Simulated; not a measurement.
Step 1 of the relaxation of O on the Ca site in rock-salt CaO, charge −2: positions (Å) and forces (eV/Å). The numbers are results of PBE, PAW (plane waves to 420 eV), not measurements. 2×2×2 shifted k-points, no spin polarisation. The relaxation began from the geometry relaxed at the charge before, with small random moves.

```
64
Lattice="9.6625 0.0000 0.0000 0.0000 9.6625 0.0000 0.0000 0.0000 9.6625" Properties=species:S:1:pos:R:3:forces:R:3 pbc="T T T"
O     -0.3396    -0.3288    -1.3044   -0.5013   -0.4023    0.8133
Ca     0.0121     2.3574     2.3274   -0.0827   -0.0148    0.1806
Ca     2.3522    -0.0101     2.3348    0.0216    0.1711    0.1120
Ca     2.3509     2.3431     0.0283    0.0619    0.0907   -0.1177
O      0.0194     0.0331     2.5693    0.0005   -0.1129    0.0839
O      0.0344     2.6366     0.0038   -0.0205   -0.3176    0.2467
O      2.6278    -0.0020    -0.0125   -0.1603    0.1799    0.4340
O      2.4145     2.4203     2.4353    0.0903   -0.0089   -0.0456
Ca     0.0121     0.0119     4.7770   -0.0130    0.0970    0.7265
Ca     0.0133     2.4683     7.3630   -0.0724   -0.5624   -0.2134
Ca     2.4933     0.0259     7.3624   -0.7288   -0.2871   -0.1965
Ca     2.4158     2.4102     4.8510   -0.2331   -0.1658    0.0462
O      0.0927     0.0867     7.0642    0.6046    0.5360   -2.4227
O      0.0074     2.4303     4.8775    0.0371    0.1580   -0.1728
O      2.4267     0.0036     4.8784    0.2004    0.0432   -0.2393
O      2.4177     2.4233     7.2760    0.2175    0.1459    0.0112
Ca     0.0153     4.8263     0.0488    0.0280    0.5350   -0.0363
Ca     0.0265     7.3222     2.4141   -0.3115   -0.0914   -0.6269
Ca     2.4103     4.8369     2.4159   -0.1009    0.0007   -0.0643
Ca     2.3837     7.3160     0.0518   -0.4880   -0.0006   -0.4409
O      0.0049     4.8430     2.4592    0.0582   -0.0980    0.1918
O      0.0337     7.0301     0.0380    0.0618   -0.3494    0.5860
O      2.4507     4.8433     0.0209    0.2042   -0.1144    0.0414
O      2.4182     7.2672     2.4266    0.1118   -0.0387    0.1703
Ca     0.0098     4.8380     4.8253   -0.0169   -0.0842    0.1248
Ca     0.0169     7.2081     7.3336   -0.1252    1.0278    0.4210
Ca     2.4333     4.8397     7.2848   -0.1963    0.0721    0.1103
Ca     2.4087     7.2737     4.8518   -0.0756    0.1314    0.1926
O      0.0031     4.8405     7.2484    0.0232   -0.1261   -0.1372
O      0.0007     7.2428     4.8647    0.0386   -0.1101   -0.2305
O      2.4221     4.8374     4.8537    0.1231    0.0077   -0.0448
O      2.4042     7.2762     7.2694    0.3336   -0.2446   -0.0762
Ca     4.8307     0.0141     0.0544    0.4455   -0.0691   -0.0861
Ca     4.8400     2.4169     2.4162    0.0240   -0.0936   -0.0786
Ca     7.2769     0.0197     2.3805    0.2516   -0.1566   -0.4421
Ca     7.3301     2.3950    -0.0056   -0.0038   -0.5834    0.0894
O      4.8398     0.0052     2.4564   -0.1122    0.0398    0.1722
O      4.8476     2.4417     0.0178   -0.0705    0.1725    0.0184
O      7.0442    -0.0150     0.0176   -0.5363    0.2677    0.6636
O      7.2689     2.4188     2.4290   -0.0958    0.0899    0.0279
Ca     4.8402     0.0068     4.8326   -0.0714   -0.0042    0.0424
Ca     4.8392     2.4265     7.2886    0.0309   -0.0861    0.0572
Ca     7.1813    -0.0005     7.3337    1.2247   -0.1324    0.3670
Ca     7.2742     2.4126     4.8487    0.1903   -0.1598    0.0819
O      4.8384     0.0099     7.2447   -0.0930    0.0299   -0.1216
O      4.8424     2.4229     4.8504   -0.0157    0.0850   -0.0052
O      7.2470     0.0028     4.8619   -0.1982    0.0043   -0.1966
O      7.2730     2.4052     7.2763   -0.2336    0.2798   -0.0852
Ca     4.8366     4.8377     0.0275    0.0125    0.0224    0.0035
Ca     4.8412     7.2712     2.4158    0.1215    0.0178   -0.0920
Ca     7.2689     4.8399     2.4203    0.1191    0.0736   -0.1234
Ca     7.3268     7.2955    -0.0220    0.4365    0.5440    0.1243
O      4.8412     4.8356     2.4474   -0.0399   -0.0015    0.0316
O      4.8418     7.2339     0.0174   -0.0815   -0.2006    0.0268
O      7.2410     4.8380     0.0135   -0.1984   -0.1294   -0.0138
O      7.2594     7.2566     2.4229   -0.0880   -0.0579    0.1999
Ca     4.8391     4.8315     4.8419   -0.0163    0.0474    0.0001
Ca     4.8414     7.2455     7.2795   -0.0445    0.1216    0.1004
Ca     7.2463     4.8325     7.2745    0.1838    0.1004    0.0444
Ca     7.2574     7.2599     4.8371    0.1526    0.1328    0.1557
O      4.8367     4.8306     7.2545   -0.0056   -0.0083   -0.0389
O      4.8303     7.2505     4.8528    0.0109   -0.0850   -0.0603
O      7.2459     4.8290     4.8501   -0.0802    0.0092   -0.0331
O      7.2410     7.2436     7.2527   -0.3090   -0.3380   -0.2571
```

The cell's energy here lies 0.57 eV above the relaxed end, reached after 8 steps.
